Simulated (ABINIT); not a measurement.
# Input and output of a self-consistent single point for FeAl (Pm-3m, 2 atoms in the cell) (ABINIT)

Method of the run: PBE, norm-conserving pseudopotentials (PseudoDojo nc-sr-05 PBE standard) (plane waves; ABINIT 10.0.3).

The input file:

```
# FeAl, PseudoDojo nc-sr-05 PBE standard
pp_dirpath "./"
pseudos "Al.upf, Fe.upf"
acell 3*1.0
rprim
         5.4991030227    0.0000000000    0.0000000000
         0.0000000000    5.4991030227    0.0000000000
         0.0000000000    0.0000000000    5.4991030227
natom 2
ntypat 2
znucl 13 26
typat 1 2
xred
         0.5000000000    0.5000000000    0.5000000000
         0.0000000000    0.0000000000    0.0000000000
ecut 90 Ry
ixc 11
occopt 3
tsmear 0.00367493
nband 15
kptopt 1
ngkpt 11 11 11
nshiftk 1
shiftk 0 0 0
nstep 60
tolvrs 1.0e-10
prtwf 0
prtden 0
prtvol 1
enunit 2
```

Output (repeated stretches shortened):

```
 Symmetries : space group Pm -3 m (#221); Bravais cP (primitive cubic)

 -outvars: echo values of preprocessed input variables --------
            acell      1.0000000000E+00  1.0000000000E+00  1.0000000000E+00 Bohr
             ecut      4.50000000E+01 Hartree
           enunit           2
              ixc          11
         kptrlatt       11    0    0      0   11    0      0    0   11
          kptrlen      6.04901332E+01
            natom           2
            nband          15
            ngfft          36      36      36
             nkpt          56
            nstep          60
             nsym          48
           ntypat           2
           occopt           3
            rprim      5.4991030227E+00  0.0000000000E+00  0.0000000000E+00
                       0.0000000000E+00  5.4991030227E+00  0.0000000000E+00
                       0.0000000000E+00  0.0000000000E+00  5.4991030227E+00
          spgroup         221
           tolvrs      1.00000000E-10
           tsmear      3.67493000E-03 Hartree
            typat      1  2
             xred      5.0000000000E-01  5.0000000000E-01  5.0000000000E-01
                       0.0000000000E+00  0.0000000000E+00  0.0000000000E+00
            znucl       13.00000   26.00000

== DATASET  1 ==================================================================

 Exchange-correlation functional for the present dataset will be:
  GGA: Perdew-Burke-Ernzerhof functional - ixc=11
 Citation for XC functional:
  J.P.Perdew, K.Burke, M.Ernzerhof, PRL 77, 3865 (1996)

 Real(R)+Recip(G) space primitive vectors, cartesian coordinates (Bohr,Bohr^-1):
 R(1)=  5.4991030  0.0000000  0.0000000  G(1)=  0.1818478  0.0000000  0.0000000
 R(2)=  0.0000000  5.4991030  0.0000000  G(2)=  0.0000000  0.1818478  0.0000000
 R(3)=  0.0000000  0.0000000  5.4991030  G(3)=  0.0000000  0.0000000  0.1818478
 Unit cell volume ucvol=  1.6629361E+02 bohr^3
 Angles (23,13,12)=  9.00000000E+01  9.00000000E+01  9.00000000E+01 degrees

 getcut: wavevector=  0.0000  0.0000  0.0000  ngfft=  36  36  36
         ecut(hartree)=     45.000   => boxcut(ratio)=   2.16790

12 -101130 2 -1 1876                          pspcod,pspxc,lmax,lloc,mmax
     nproj     2     2     2

12 -101130 2 -1 1426                          pspcod,pspxc,lmax,lloc,mmax
     nproj     2     2     2

   3.62596444E+02                                ecore*ucvol(ha*bohr**3)

 newkpt: prtvol=0 or 1, do not print more k-points.
_setup2: Arith. and geom. avg. npw (full set) are    2397.568    2397.560

--- !BeginCycle
solver: {iscf: 7, nstep: 60, nline: 4, wfoptalg: 0, }
tolerances: {tolvrs: 1.00E-10, }
...

     iter   Etot(hartree)      deltaE(h)  residm     vres2
 ETOT  1  -127.38734645904    -1.274E+02 3.656E-01 5.445E+01
 ETOT  2  -127.01159297592     3.758E-01 1.208E-01 2.651E+03
 ETOT  3  -127.59401845892    -5.824E-01 7.752E-03 3.519E+02
 ETOT  4  -127.67056726421    -7.655E-02 3.255E-03 2.642E+01
 ETOT  5  -127.67555635549    -4.989E-03 1.305E-03 1.656E+00
 ETOT  6  -127.67586676424    -3.104E-04 1.635E-03 2.730E-01
 ETOT  7  -127.67592805473    -6.129E-05 9.777E-04 1.755E-04
 ETOT  8  -127.67592809569    -4.096E-08 1.271E-03 6.509E-05
 ETOT  9  -127.67592810915    -1.346E-08 8.094E-04 5.721E-07
 ETOT 10  -127.67592810927    -1.138E-10 8.194E-04 5.271E-10
 ETOT 11  -127.67592810927    -5.912E-12 6.203E-04 3.450E-13

 At SCF step   11       vres2   =  3.45E-13 < tolvrs=  1.00E-10 =>converged.

 Cartesian components of stress tensor (hartree/bohr^3)
  sigma(1 1)=  2.34577429E-04  sigma(3 2)=  0.00000000E+00
  sigma(2 2)=  2.34577429E-04  sigma(3 1)=  0.00000000E+00
  sigma(3 3)=  2.34577429E-04  sigma(2 1)=  0.00000000E+00

 ----iterations are completed or convergence reached----

 reduced coordinates (array xred) for    2 atoms
       0.500000000000      0.500000000000      0.500000000000
       0.000000000000      0.000000000000      0.000000000000
 cartesian forces (eV/Angstrom) at end:
    1     -0.00000000000000    -0.00000000000000    -0.00000000000000
    2     -0.00000000000000    -0.00000000000000    -0.00000000000000
 frms,max,avg= 0.0000000E+00 0.0000000E+00   0.000E+00  0.000E+00  0.000E+00 e/A
 length scales=  1.000000000000  1.000000000000  1.000000000000 bohr
              =  0.529177208590  0.529177208590  0.529177208590 angstroms
 Fermi (or HOMO) energy (hartree) =   0.37699   Average Vxc (hartree)=  -0.44465
 Eigenvalues (hartree) for nkpt=  56  k points:
 kpt#   1, nband= 15, wtk=  0.00075, kpt=  0.0000  0.0000  0.0000 (reduced coord)
  -2.79186   -1.54452   -1.54452   -1.54452    0.00437    0.29886    0.29886    0.38212
   0.38212    0.38212    0.60492    0.60492    0.60492    0.71683    0.71683
      occupation numbers for kpt#   1
   2.00000    2.00000    2.00000    2.00000    2.00000    2.00000    2.00000    0.39636
   0.39636    0.39636    0.00000    0.00000    0.00000    0.00000    0.00000
 prteigrs : prtvol=0 or 1, do not print more k-points.

 Fermi (or HOMO) energy (eV) =  10.25836   Average Vxc (eV)= -12.09955
 Eigenvalues (   eV  ) for nkpt=  56  k points:
 kpt#   1, nband= 15, wtk=  0.00075, kpt=  0.0000  0.0000  0.0000 (reduced coord)
 -75.97038  -42.02845  -42.02845  -42.02845    0.11896    8.13227    8.13227   10.39813
  10.39813   10.39813   16.46063   16.46063   16.46063   19.50595   19.50595
 prteigrs : prtvol=0 or 1, do not print more k-points.

--- !EnergyTerms
comment             : Components of total free energy in Hartree
kinetic             :  5.84380078600633E+01
hartree             :  4.28990672816458E+01
xc                  : -1.88868585777153E+01
Ewald energy        : -7.53640804476210E+01
psp_core            :  2.18045923763914E+00
local_psp           : -1.30435313534981E+02
non_local_psp       : -6.50357662685835E+00
internal            : -1.27672294807828E+02
'-kT*entropy'       : -3.63330144483208E-03
total_energy        : -1.27675928109273E+02
total_energy_eV     : -3.47423868946318E+03
band_energy         : -1.16636071675371E+01
...

-Cartesian components of stress tensor (GPa)         [Pressure= -6.9015E+00 GPa]
- sigma(1 1)=  6.90150507E+00  sigma(3 2)=  0.00000000E+00
- sigma(2 2)=  6.90150507E+00  sigma(3 1)=  0.00000000E+00
- sigma(3 3)=  6.90150507E+00  sigma(2 1)=  0.00000000E+00

 Calculation completed.
```

The run converged in 11 iterations.

The starting cell has typed, rounded lattice constants, without a prior relaxation at this level. Spin polarisation is off. With a pressure of about -7 GPa the cell is away from its equilibrium volume at this level.

Cost on one core of a shared machine: roughly 2 min.
